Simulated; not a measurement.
# CsSnI3, response to strain

Take CsSnI₃ in the cubic perovskite structure (space group Pm-3m, No. 221; a = 6.2713 Å) as the base. Axes: x, y, z lie along the cube axes.

Strains are applied to the cell and any free atomic positions relax; under biaxial strain the out-of-plane vector relaxes too; under stress the whole cell relaxes.

The values are results of an electronic-structure code, PBE, PAW, cutoff 420 eV, no spin-orbit coupling, not measurements.

Notes on the quantities. energy relative to the base: free energy F.

| case | space group | energy relative to the base | band gap | volume per atom |
|---|---|---|---|---|
| base | Pm-3m (No. 221) | 0 meV/atom | 0.45 eV | 49.33 Å³ |
| biaxial strain +1.51 %, plane normal [001], relaxed out of plane | P4/mmm (No. 123) | … | … | … |
| uniaxial strain ε_xx = +5.48 % | P4/mmm (No. 123) | +12 meV/atom | 0.45 eV | 52.03 Å³ |
| uniaxial strain ε_yy = +2.74 % | P4/mmm (No. 123) | +2.9 meV/atom | 0.45 eV | 50.68 Å³ |
| uniaxial stress, 5 GPa compression along x | P4/mmm (No. 123) | +58 meV/atom | zero | 46.47 Å³ |
| uniaxial stress, 8 GPa compression along z | P4/mmm (No. 123) | +126 meV/atom | zero | 45.36 Å³ |
| tensor shear ε_xy = −1.29 % | Cmmm (No. 65) | +0.5 meV/atom | 0.43 eV | 49.32 Å³ |
| uniaxial stress, 5 GPa compression along z | P4/mmm (No. 123) | +58 meV/atom | zero | 46.47 Å³ |

### Question
Some entries are withheld; estimate them.

### Answer

- biaxial strain +1.51 %, plane normal [001], relaxed out of plane, energy relative to the base: +1.8 meV/atom
- biaxial strain +1.51 %, plane normal [001], relaxed out of plane, band gap: 0.53 eV
- biaxial strain +1.51 %, plane normal [001], relaxed out of plane, volume per atom: 50.76 Å³

A case with no gap was solved on a k-mesh chosen for an insulator, which is coarse for it. Spin-orbit coupling, missing from the scalar runs, can matter with I. Beyond what the load breaks, stability against distortions was not tested. The final runs are not spin-polarised. Many cubic perovskites are stable only at high temperature; tilts and polar distortions were not tested. The zero or small gap of CsSnI3 under uniaxial stress, 5 GPa compression along x, CsSnI3 under uniaxial stress, 8 GPa compression along z and CsSnI3 under uniaxial stress, 5 GPa compression along z can change with the level of theory.
